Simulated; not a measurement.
## A computed series for LiNbO2: pressure series

The reference is LiNbO$_{2}$ (space group P6_3/mmc, No. 194).

```
LiNbO2
1.0
    2.89208     0.00000     0.00000
   -1.44604     2.50462     0.00000
    0.00000     0.00000    10.39264
Li Nb O
2 2 4
Direct
  0.00000   0.00000   0.00000
  0.00000   0.00000   0.50000
  0.33333   0.66667   0.75000
  0.66667   0.33333   0.25000
  0.33333   0.66667   0.12338
  0.66667   0.33333   0.87662
  0.66667   0.33333   0.62338
  0.33333   0.66667   0.37662
```

Cell and atoms are relaxed at each pressure.

All numbers come from PBEsol, PAW, 420 eV (no SOC).

```json
[
 {"P (GPa)": "-2.00", "V (Å³/atom)": "9.536"},
 {"P (GPa)": "-1.00", "V (Å³/atom)": "9.471"},
 {"P (GPa)": "0.29", "V (Å³/atom)": "9.392"},
 {"P (GPa)": "0.68", "V (Å³/atom)": "9.369"},
 {"P (GPa)": "1.50", "V (Å³/atom)": "9.321"},
 {"P (GPa)": "3.00", "V (Å³/atom)": "9.237"},
 {"P (GPa)": "5.00", "V (Å³/atom)": "9.131"},
 {"P (GPa)": "7.49", "V (Å³/atom)": "9.007"},
 {"P (GPa)": "10.00", "V (Å³/atom)": "8.892"}
]
```

Question: Fit a third-order Birch–Murnaghan equation of state.

Answer: Least squares on P(V) = (3B₀/2)[(V₀/V)^(7/3) − (V₀/V)^(5/3)]·[1 + (3/4)(B₀′ − 4)((V₀/V)^(2/3) − 1)] gives V₀ = 9.41 Å³/atom, B₀ = 155 GPa and B₀′ = 4.6.

Between the base and pressure 10 GPa the gap moves from 1.66 eV to 1.71 eV, a mean slope of 4.8 meV/GPa.

Load acts through the strain it causes; cell and atoms are relaxed under it. No phonon test of stability was made. Competing high-pressure phases were not computed.
